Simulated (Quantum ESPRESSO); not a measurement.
# Effort and miss along a sweep of ecutwfc: P (P1, 4 atoms in the cell)

```yaml
crystal:
  lattice:
    - [1.64775, -5.46504, 0.00000]
    - [1.64775, 5.46504, 0.00000]
    - [0.00000, 0.00000, 4.54364]
  atoms:
    - { symbol: P, position: [0.40174, 0.59871, 0.91709] }
    - { symbol: P, position: [0.59638, 0.40625, 0.08942] }
    - { symbol: P, position: [0.10230, 0.91071, 0.41157] }
    - { symbol: P, position: [0.89958, 0.08433, 0.58192] }
```

Level of theory: LDA (PZ), PSlibrary PAW (LDA) pseudopotentials (plane waves; Quantum ESPRESSO).

Base settings: ecutwfc = 40 Ry; ecutrho = 240 Ry; occupations = smearing; smearing = methfessel-paxton; degauss = 0.0073499 Ry; potentials = {P: P.pz-n-kjpaw_psl.1.0.0.UPF}; K_POINTS = automatic 8 8 6 0 0 0; conv_thr = 1e-11 Ry; mixing_beta = 0.5.

Misses are taken against the tightest run, 46 Ry (ecutrho: 240 Ry → 276 Ry), which need not be fully converged itself. The energy is the free energy per atom.

The count of work is k-points × plane waves × bands × iterations; it is no time, and leaves out set-up, grids and terms that scale otherwise. Core times come from one kind of shared machine and are given to one figure; runs under 30 s give none.

The starting cell comes from a database of computed structures (which also holds hypothetical and non-ambient phases and stackings), without a prior relaxation at this level. Its atoms were displaced at random from the sites of space group no. 64.

The runs (ecutwfc): 16 Ry (ecutrho: 240 Ry → 96 Ry) | 20 Ry (ecutrho: 240 Ry → 120 Ry) | 24 Ry (ecutrho: 240 Ry → 144 Ry) | 28 Ry (ecutrho: 240 Ry → 168 Ry) | 32 Ry (ecutrho: 240 Ry → 192 Ry) | 36 Ry (ecutrho: 240 Ry → 216 Ry) | 40 Ry | 46 Ry (ecutrho: 240 Ry → 276 Ry).

**Question.** Which is the coarsest setting among those run that, with all tighter ones, holds the energy within 10 meV/atom of the reference, and what does it save?

**Answer.** 24 Ry (ecutrho: 240 Ry → 144 Ry), off by 7.6 meV/atom; its saving against the reference is no more than about a factor of 2 in time.

**Question.** Which is the coarsest setting among those run that, with all tighter ones, holds the energy within 5 meV/atom of the reference, and what does it save?

**Answer.** 28 Ry (ecutrho: 240 Ry → 168 Ry), off by 2.4 meV/atom; its saving against the reference is no more than about a factor of 2 in the count of work.

**Question.** What does the step from 16 Ry (ecutrho: 240 Ry → 96 Ry) to 36 Ry (ecutrho: 240 Ry → 216 Ry) buy?

**Answer.** It takes the miss in the energy from 92 to 1.2 meV/atom, for 3.3 times the count of work and roughly 4 times the time.

| ecutwfc | energy less reference (meV/atom) | pressure less reference (GPa) | largest difference in the force on any atom (eV/Å) | count of work / reference | core time / reference (rough) |
|---|---|---|---|---|---|
| 16 Ry (ecutrho: 240 Ry → 96 Ry) | 91.83 | -1.12 | 0.124 | 0.21 | 0.2 |
| 20 Ry (ecutrho: 240 Ry → 120 Ry) | 28.25 | -0.55 | 0.054 | 0.29 | 0.3 |
| 24 Ry (ecutrho: 240 Ry → 144 Ry) | 7.58 | -0.20 | 0.015 | 0.38 | 0.5 |
| 28 Ry (ecutrho: 240 Ry → 168 Ry) | 2.36 | -0.03 | 0.002 | 0.48 | 0.6 |
| 32 Ry (ecutrho: 240 Ry → 192 Ry) | 1.56 | 0.01 | 0.001 | 0.58 | 0.6 |
| 36 Ry (ecutrho: 240 Ry → 216 Ry) | 1.24 | 0.00 | 0.001 | 0.69 | 1 |
| 40 Ry | 0.73 | -0.01 | 0.000 | 0.81 | 1 |
| 46 Ry (ecutrho: 240 Ry → 276 Ry) | 0.00 | 0.00 | 0.000 | 1.0 | 1 |
